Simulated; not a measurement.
Formation energy of the bound charge states of Nb on the Zr site + O interstitial in metastable tetragonal ZrO2 (start: the Zr site; void 2.56 Å away; 96-site cell, 2×2×2 shifted sampling) against the Fermi level, O-rich (Δμ(O) = 0.00 eV, Δμ(Zr) = -10.15 eV, Δμ(Nb) = -9.27 eV, bounded by Nb2O5 (C2/c); only phases computed here count, gases as isolated molecules at 0 K). Level of theory: PBE, PAW (plane waves to 420 eV).

Set-up: 96-site cell; 2×2×2 shifted k-points; charged states image-corrected; not converged in cell size; flagged in the runs: a doubtful potential alignment, a host whose relaxation on this sampling wasn't shown to rest, a strain field that reaches the edge of the cell.

| E_F − E_VBM (eV) | q = +1 | q = 0 | q = −1 |
|---|---|---|---|
| 0.00 | -0.46 | 1.22 | 3.10 |
| 0.49 | 0.03 | 1.22 | 2.61 |
| 0.97 | 0.52 | 1.22 | 2.12 |
| 1.46 | 1.00 | 1.22 | 1.64 |
| 1.95 | 1.49 | 1.22 | 1.15 |
| 2.44 | 1.98 | 1.22 | 0.66 |
| 2.92 | 2.47 | 1.22 | 0.17 |
| 3.41 | 2.95 | 1.22 | -0.31 |
| 3.90 | 3.44 | 1.22 | -0.80 |

Crossings of the lowest lines: (+1/0) at 1.68 eV; (0/−1) at 1.88 eV.
